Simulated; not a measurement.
**Na, response to strain**

The parent structure is Na in the bcc (W type) structure (space group Im-3m, No. 229; a = 4.199 Å; relaxed with 0.1 eV smearing). Axes: x, y, z lie along the cube axes.

Strains are applied to the cell and any free atomic positions relax.

Level of theory: PBE/PAW, no spin-orbit coupling.

Notes on the quantities. energy relative to the base: free energy F.

```json
[
 {"variant": "base", "energy relative to the base": "0 meV/atom", "shortest interatomic distance": "3.637 Å"},
 {"variant": "tensor shear ε_xy = +1.14 %", "energy relative to the base": "+0.4 meV/atom", "shortest interatomic distance": "3.609 Å"},
 {"variant": "tensor shear ε_xy = +1.71 %", "energy relative to the base": "+0.8 meV/atom", "shortest interatomic distance": "3.595 Å"},
 {"variant": "tensor shear ε_xy = +0.86 %", "energy relative to the base": "+0.2 meV/atom", "shortest interatomic distance": "3.616 Å"},
 {"variant": "tensor shear ε_xy = +0.29 %", "energy relative to the base": "0.0 meV/atom", "shortest interatomic distance": "3.630 Å"},
 {"variant": "tensor shear ε_xy = +2.00 %", "energy relative to the base": "+1.2 meV/atom", "shortest interatomic distance": "3.588 Å"},
 {"variant": "tensor shear ε_xy = +0.57 %", "energy relative to the base": "+0.1 meV/atom", "shortest interatomic distance": "3.623 Å"},
 {"variant": "tensor shear ε_xy = +1.43 %", "energy relative to the base": "+0.6 meV/atom", "shortest interatomic distance": "3.602 Å"}
]
```


Whether these cells are dynamically stable was not tested.
